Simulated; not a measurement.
rock salt PbS, (001) cell, strained to PbS +1.0% (held in plane at the lattice of PbS strained by +1 %): strain +1.02 and +1.02 % in plane, -0.33 % along the normal after relaxing.

```yaml
crystal:
  lattice:
    - [4.29189, 0.00000, 0.00000]
    - [0.00000, 4.29189, 0.00000]
    - [0.00000, 0.00000, 5.98837]
  atoms:
    - { symbol: Pb, position: [0.00000, 0.00000, 0.00000] }
    - { symbol: S, position: [0.50000, 0.50000, 0.00000] }
    - { symbol: Pb, position: [0.50000, 0.50000, 0.50000] }
    - { symbol: S, position: [0.00000, 0.00000, 0.50000] }
```

Values marked by level come from PBE (plane waves to 420 eV, PAW); PBE with spin-orbit coupling (plane waves to 420 eV, PAW); HSE06 (plane waves to 420 eV, PAW); HSE06 with spin-orbit coupling (plane waves to 420 eV, PAW). Geometries and values that name no level are of the first. Values not marked SOC have no spin–orbit coupling. Its k-point mesh 7×7×5, Fermi–Dirac width 0.01 eV. HSE06 ran on meshes of its own (5×5×4, 4×4×3); its edges and gaps are taken over the mesh and over extra points off it, mostly where PBE has its edges.

All levels ran on one geometry.

| level | mesh | gap (eV) | valence edge over the mean potential (eV) | conduction edge (eV) |
|---|---|---|---|---|
| PBE | 7×7×5 | 0.54 | 3.38 | 3.92 |
| HSE06 | 5×5×4 | (withheld) | (withheld) | (withheld) |
| PBE+SOC | 7×7×5 | 0.09 | – | – |
| HSE06+SOC | 4×4×3 | (withheld) | (withheld) | (withheld) |

Task: Complete the blanks.

Result: 
- HSE06, gap (eV): 1.00
- HSE06, valence edge over the mean potential (eV): 3.07
- HSE06, conduction edge (eV): 4.08
- HSE06+SOC, gap (eV): 0.50
- HSE06+SOC, valence edge over the mean potential (eV): 3.07
- HSE06+SOC, conduction edge (eV): 3.57
